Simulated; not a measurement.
The reference is PbF2 in the fluorite structure (space group Fm-3m, No. 225; a = 5.899 Å). Axes: x, y, z lie along the cube axes.

Modification: biaxial strain +1.05 %, plane normal [110], relaxed out of plane (Cartesian); in-plane vectors clamped, the third vector and the atoms free.

Levels (PAW): PBEsol (420 eV, no spin-orbit coupling); r2SCAN (500 eV, no spin-orbit coupling); HSE06 (420 eV, no SOC).

One geometry, relaxed with PBEsol, under each level:

```csv
level,band gap,lowest conduction level above the VBM at special points,pressure
PBEsol,4.28 eV,T 4.28 eV; X 4.32 eV; S 4.88 eV; R 4.96 eV,-0.68 GPa
r2SCAN,4.91 eV,T 4.91 eV; X 4.95 eV; S 5.32 eV; R 5.40 eV,0.19 GPa
HSE06,5.71 eV,T 5.71 eV; X 5.75 eV; S 6.22 eV; Γ 8.06 eV,–
```

A biaxial case was relaxed in a doubled cell and then solved in the primitive one. Single points use the geometry relaxed with PBEsol. Their cutoffs differ, which shifts pressures a little. HSE06 was sampled on its mesh, a few special points and the semilocal edge points, so its gap is an upper bound. With Pb present, leaving out spin-orbit coupling can change the band edges. Whether these cells are dynamically stable was not tested. Labels are those of the standard path for the cell's own space group.
